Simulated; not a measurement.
**What tensor shear ε_yz = +0.36 % does to Rh**

Consider Rh in the fcc (Cu type) structure (space group Fm-3m, No. 225; a = 3.830 Å). Axes: x, y, z lie along the cube axes.

Modification: tensor shear ε_yz = +0.36 % (engineering shear γ = 0.0072), atoms relaxed at fixed cell.

Computed with Kohn–Sham DFT with the PBE functional, run with PAW and 420 eV plane waves, without spin-orbit coupling. Settings: 21×21×21 k-points, 0.05 eV Fermi–Dirac smearing.

| quantity | base | changed | shift |
|---|---|---|---|
| volume per atom | 14.05 Å³ | 14.05 Å³ | 0.00 Å³ |
| energy relative to the base (free energy F) | 0 meV/atom | +0.4 meV/atom | +0.4 meV/atom |
| pressure (mean of the normal stresses, compression positive) | 0.0 GPa | 0.0 GPa | 0.0 GPa |
| band gap | zero | zero | – |
| stress (xx, yy, zz, yz, xz, xy; compression positive) (rough) | – | (0.0, 0.0, 0.0, -1.3, 0.0, 0.0) GPa | – |

Final structure:

```
Rh
1.0
    0.00000     1.92192     1.92192
    1.91502     0.00689     1.91502
    1.91502     1.91502     0.00689
Rh
1
Direct
  0.00000   0.00000   0.00000
```

Without a gap, meshes like the base's 21×21×21 leave anisotropic stresses uncertain by several tenths of a GPa, and small strain energies with them. The cells carry an imposed strain or load. Whether these cells are dynamically stable was not tested. The final runs are not spin-polarised.
